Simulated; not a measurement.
A thermal frame of InP (zinc blende), cell In32P32, begun in the crystal structure, held near 7 GPa [in the run: it stayed crystalline]. All values below come from r2SCAN (plane waves, PAW).

- plane-wave cutoff = 500 eV
- k-points = Γ only
- spin = not polarised; no spin-orbit coupling

A check of the k-sampling: on the last frame of the same run a denser mesh moved the r2SCAN forces by 0.017 eV/Å rms, the static pressure by -0.28 GPa and the free energy by -57 meV/atom.

```xyz
64
Lattice="11.4994 0.0000 0.0000 0.0000 11.4994 0.0000 0.0000 0.0000 11.4994" Properties=species:S:1:pos:R:3:forces:R:3 pbc="T T T"
P     1.3905    1.3455    4.3340   0.814   0.163  -0.026
P     1.3548    4.3001    1.4097   0.156  -0.981  -0.539
P     4.2704    1.3447    1.5019   0.368   0.719  -0.648
P     4.3270    4.3207    4.0742  -0.944   0.062   0.587
In   -0.0818    0.0216   -0.1454  -0.136  -0.017   0.804
In    0.0358    2.8009    2.9782  -0.218   0.616  -0.776
In    2.7026   -0.0615    2.6945  -0.066  -0.022   0.760
In    2.9206    2.8221   -0.0471  -0.231   0.405   0.952
P     1.5416    1.3297   10.0804  -0.005   0.216  -0.636
P     1.4594    4.3209    7.2762   0.720   0.206  -0.112
P     4.3299    1.4575    7.0131  -0.094  -0.265  -0.172
P     4.2277    4.3272   10.0058   1.010  -0.459  -0.352
In    0.0939    0.0231    5.9186  -0.547  -0.462   0.136
In    0.1141    2.9179    8.7726  -0.112  -0.355   0.013
In    3.0441    0.0286    8.5344  -0.406   0.206   0.035
In    2.8226    2.9269    5.7181   0.257   0.358  -0.953
P     1.4158    7.0210    4.1642  -0.840  -0.160   0.697
P     1.2938    9.9959    1.3131  -0.136   0.300  -0.217
P     4.1805    7.1839    1.1270   0.449   0.549  -0.801
P     4.1872   10.0221    4.1220   0.121  -0.274   0.178
In   -0.0202    5.6959   -0.1149  -0.531  -0.244   0.292
In    0.0076    8.6341    2.9247  -0.334  -0.694  -0.665
In    2.8318    5.8344    2.5950   0.665  -0.926   0.527
In    2.6354    8.7199   -0.3028   0.234  -0.851   0.743
P     1.2611    7.1635    9.8922   0.449  -0.227  -0.531
P     1.5916   10.0131    7.2393  -0.932  -0.501  -0.315
P     4.3441    7.2498    7.0111   0.275   0.660  -0.003
P     4.2836    9.9940    9.9706   0.634  -0.195  -0.627
In    0.0106    5.6732    5.8599   0.027  -0.211  -1.324
In   -0.1891    8.5995    8.4678   0.796   0.552   0.014
In    3.0385    5.9099    8.5535  -0.955  -0.272   0.136
In    2.6932    8.5291    5.5391   0.952   0.614   0.583
P     7.2893    1.4305    4.2676   0.010  -0.538  -0.034
P     7.2170    4.2565    1.2926  -0.466  -0.484  -0.086
P    10.0716    1.5826    1.3347   0.605  -0.099  -0.687
P    10.0325    4.2901    4.2522   0.733   0.667   0.267
In    5.5678   -0.1577    0.0193   1.066   0.628   0.042
In    5.8273    2.8085    2.8235  -0.060   0.109  -0.111
In    8.7312    0.0845    2.6528  -0.465  -1.048   1.061
In    8.5336    2.7863   -0.2120  -0.058  -0.037   0.299
P     7.0469    1.3529    9.9455  -0.222  -0.742   0.438
P     7.0561    4.2901    7.0438   0.801   0.100  -0.065
P    10.1486    1.4864    7.3601  -0.268   0.152  -0.930
P     9.9238    4.2846    9.9423   0.592   0.538   0.160
In    5.6711   -0.0558    5.5553   0.251   0.098  -0.381
In    5.7336    2.8075    8.4822  -0.437   0.750   0.625
In    8.5571   -0.0342    8.4893   0.271   0.363   0.597
In    8.7305    2.9046    5.7170  -0.517  -0.718   0.874
P     7.0709    7.1162    4.0003   0.706   0.459   0.662
P     7.2687   10.0006    1.2922  -0.349   0.123   0.350
P    10.0896    7.1616    1.3605  -0.198   0.289   0.033
P    10.1956   10.1139    4.3076  -1.053   0.556   0.200
In    5.8563    5.7062   -0.1561  -1.285  -0.273   0.638
In    5.6004    8.5729    2.6110   0.272   0.417   0.062
In    8.6302    5.6313    2.7142   0.300   0.675   0.091
In    8.6048    8.5131   -0.2165   0.377   0.000   1.159
P     7.1268    7.1574    9.9089   0.350   0.184  -0.278
P     7.2561   10.0928    6.9616  -0.535  -0.266  -0.130
P     9.9783    7.1715    6.9959  -0.365  -0.285   0.620
P    10.0015   10.0492    9.9929  -0.218   0.167  -0.679
In    5.7193    5.7723    5.5736  -0.227  -0.268  -0.248
In    5.8881    8.6982    8.4786  -0.987  -0.014  -0.402
In    8.5171    5.7275    8.4923   0.270  -0.295  -0.599
In    8.5938    8.5451    5.5504  -0.335   0.281  -1.311
```

Question: At which temperature was this frame sampled?
A) 290 K
B) 1420 K
C) 490 K
D) 840 K

Answer: A, 290 K. The rms force component is 0.53 eV/Å.
